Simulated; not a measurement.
A stack in vacuum: 3 layers of TaSe2, started at antiparallel, no shift (TaSe2 trigonal-prismatic (1H); facing atoms over hollows or bridges).

Level of theory: PBE+D3(BJ) (plane waves to 420 eV, PAW). Spin–orbit coupling is left out; the runs are not spin-polarised. Its k-point mesh 15×15×1, Fermi–Dirac width 0.05 eV. A dipole correction is on.

Problem. Predict its spacing.

Solution. 
| Quantity | Result |
|---|---|
| gap between facing atomic planes | 3.00, 3.00 Å |
| step of the vacuum level across the stack (top less bottom) | 0.00 eV |
| work functions of the lower and upper faces | 5.41 and 5.41 eV |
